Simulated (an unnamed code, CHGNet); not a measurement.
ZnSnP2 (I-42d, No. 122, 8 atoms in the cell; start mp-4175): properties by level of theory

```tsv
level (code)	lattice constant a (Å)	lattice parameter c (Å)
CHGNet-r²SCAN	[?]	11.379
PBEsol (unnamed code)	5.621	11.283
PBE-D3(BJ) (unnamed code)	[?]	11.298
```

### Question
Some entries are withheld; supply them.

### Answer

- CHGNet-r²SCAN, lattice constant a (Å): 5.639
- PBE-D3(BJ) (unnamed code), lattice constant a (Å): 5.630

Caveats: the relaxation could not lower the start's symmetry, so the cell can be a saddle point above a distorted one (CHGNet-r²SCAN, PBE-D3(BJ)). The unnamed code's density-functional and Hartree–Fock values are scalar-relativistic unless marked +SOC, with PAW data made under PBE.

Static lattice: no zero-point or thermal effects.

A start named mp-… is a Materials Project structure, which need not be a measured phase.
